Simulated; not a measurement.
Start of a relaxation of Pt 3C with intrinsic stacking, 8 layers:

```yaml
crystal:
  lattice:
    - [2.80865, 0.00000, 0.00000]
    - [-1.40432, 2.43236, 0.00000]
    - [0.00000, 0.00000, 18.34600]
  atoms:
    - { symbol: Pt, position: [0.00000, 0.00000, 0.00000] }
    - { symbol: Pt, position: [0.33333, 0.66667, 0.12500] }
    - { symbol: Pt, position: [0.66667, 0.33333, 0.25000] }
    - { symbol: Pt, position: [0.00000, 0.00000, 0.37500] }
    - { symbol: Pt, position: [0.33333, 0.66667, 0.50000] }
    - { symbol: Pt, position: [0.66667, 0.33333, 0.62500] }
    - { symbol: Pt, position: [0.00000, 0.00000, 0.75000] }
    - { symbol: Pt, position: [0.33333, 0.66667, 0.87500] }
```

Computed with PBE (plane waves to 420 eV, PAW). Spin–orbit coupling is left out. Its k-point mesh 27×27×6, Fermi–Dirac width 0.1 eV.

Held fixed: cell quantities a, b, gamma; free forces relaxed under 0.01 eV/Å.

**Question.** What does it relax into, and how much energy is released?

**Answer.** The energy falls by 0.010 eV, and the end has space group P-3m1, which the start had and the run cannot lower.

```yaml
crystal:
  lattice:
    - [2.80865, 0.00000, 0.00000]
    - [-1.40432, 2.43236, 0.00000]
    - [0.00000, 0.00000, 18.42049]
  atoms:
    - { symbol: Pt, position: [0.00000, 0.00000, 0.00111] }
    - { symbol: Pt, position: [0.33333, 0.66667, 0.12670] }
    - { symbol: Pt, position: [0.66667, 0.33333, 0.25081] }
    - { symbol: Pt, position: [0.00000, 0.00000, 0.37522] }
    - { symbol: Pt, position: [0.33333, 0.66667, 0.49978] }
    - { symbol: Pt, position: [0.66667, 0.33333, 0.62419] }
    - { symbol: Pt, position: [0.00000, 0.00000, 0.74830] }
    - { symbol: Pt, position: [0.33333, 0.66667, 0.87389] }
```
